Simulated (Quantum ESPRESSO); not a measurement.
# Short convergence ladders for W₂C (P-3m1, 3 atoms in the cell)

```
CELL_PARAMETERS angstrom
      3.06084     0.00000     0.00000
     -1.53042     2.65076     0.00000
      0.00000     0.00000     4.66439
ATOMIC_POSITIONS crystal
  W  0.33333 0.66667 0.74633
  W  0.66667 0.33333 0.25367
  C  0.00000 0.00000 0.00000
```

Base method: LDA (PZ), GBRV 1.5 ultrasoft (LDA) pseudopotentials (plane waves; Quantum ESPRESSO).

Base settings: ecutwfc = 40 Ry; ecutrho = 320 Ry; occupations = smearing; smearing = fd; degauss = 0.0073499 Ry; potentials = {W: w_lda_v1.2.uspp.F.UPF, C: c_lda_v1.2.uspp.F.UPF}; K_POINTS = automatic 7 7 4 0 0 0; conv_thr = 1e-10 Ry.

Core times come from one kind of shared machine, to one figure; runs under 30 s give none.

**Zone-centre phonons against the cutoff**

In this ladder: ph.x.tr2_ph = 1e-14; ph.x.fildyn = dyn.G; dynmat.x.fildyn = dyn.G; dynmat.x.asr = simple. Moved along: ecutrho.

The mesh stays at the base's, so the ladder's end is converged at best in this setting alone.

Frequencies are those of the unrelaxed cell, without the LO-TO term of polar crystals.

Only quantities that move along the ladder and can be compared are tabulated.

| ecutwfc | highest zone-centre frequency (cm⁻¹) | lowest optical frequency (cm⁻¹) |
|---|---|---|
| 20 Ry | 582.5 | 81.7 |
| 24 Ry | 611.5 | 98.0 |
| 28 Ry | 613.0 | 99.5 |
| 40 Ry | 613.8 | 100.2 |
| 60 Ry | 614.0 | 99.7 |

Coarsest ecutwfc that holds the highest zone-centre frequency within 5 cm⁻¹ of the last step, with all finer ones: 24 Ry; the step before is off by 32 cm⁻¹.

Coarsest ecutwfc that holds the lowest optical frequency within 5 cm⁻¹ of the last step, with all finer ones: 24 Ry; the step before is off by 18 cm⁻¹.

**The force threshold of a relaxation**

On W2C (P3m1, 3 atoms in the cell): one atom moved by 0.15 angstrom.

In this ladder: calculation = relax; tprnfor = default; tstress = default.

The mesh stays at the base's, so the ladder's end is converged at best in this setting alone.

Only quantities that move along the ladder and can be compared are tabulated.

```tsv
forc_conv_thr	largest force left (eV/Å)	relaxation steps	core time / last (rough)
0.0078 Ry/bohr	0.0124	3	0.6
0.0019 Ry/bohr	0.0124	3	0.7
0.00078 Ry/bohr	0.0124	3	0.7
3.9e-05 Ry/bohr	0.0002	6	1
```

Coarsest forc_conv_thr here that leaves no force above 0.01 eV/Å: 3.9e-05 Ry/bohr. The three looser thresholds all stop after 3 steps with the same 0.0124 eV/Å left.

On the base run: the starting cell comes from a database of computed structures (which also holds hypothetical and non-ambient phases and stackings), without a prior relaxation at this level. Its lattice was rescaled by up to half a per cent. Spin polarisation is off. In the base run, with a pressure of about -15 GPa the cell is away from its equilibrium volume at this level. Without a gap this mesh is coarse (it stands for a supercell whose shortest vector is 19 Å).
